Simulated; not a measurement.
Start from GaN in the rock salt structure (space group Fm-3m, No. 225; a = 4.219 Å; a model cell). Axes: x, y, z lie along the cube axes.

Structures relaxed with PBEsol (PAW, scalar-relativistic without spin-orbit coupling).

Base:

Simulated powder pattern, Cu Kα1, λ = 1.54056 Å (kinematic, ideal powder, no thermal factors, no anomalous dispersion; the 10 strongest lines at most, above 2 %, up to 2θ = 90°):

| 2θ (°) | I/Imax (%) | hkl |
|---|---|---|
| 36.87 | 100 | (111) |
| 42.83 | 100 | (200) |
| 62.17 | 61 | (220) |
| 74.52 | 40 | (311) |
| 78.45 | 19 | (222) |

Perturbation: strain tensor (xx, yy, zz, yz, xz, xy) = (+1.36, +1.50, +1.69, +0.04, +0.14, −0.89) %; the atoms relax in the strained cell.

Task: Predict the new powder pattern.

Result: 
Simulated powder pattern, Cu Kα1, λ = 1.54056 Å (kinematic, ideal powder, no thermal factors, no anomalous dispersion; the 10 strongest lines at most, above 2 %, up to 2θ = 90°):

| 2θ (°) | I/Imax (%) | hkl |
|---|---|---|
| 36.05 | 75 | (1 -1 1) |
| 36.10 | 75 | (-1 1 1) |
| 36.47 | 73 | (111) |
| 36.56 | 73 | (1 1 -1) |
| 42.08 | 100 | (002) |
| 42.17 | 99 | (020) |
| 42.23 | 99 | (200) |
| 60.62 | 31 | (2 -2 0) |
| 61.05 | 31 | (202) |
| 61.07 | 31 | (022) |

The indices refer to the base's conventional cell; one index is shown for lines that coincide. The space group is now P-1 (No. 2).

Whether these cells are dynamically stable was not tested. The base started in Pnma and relaxed to Fm-3m at this level. This is not the structure that GaN has at room temperature and ambient pressure.
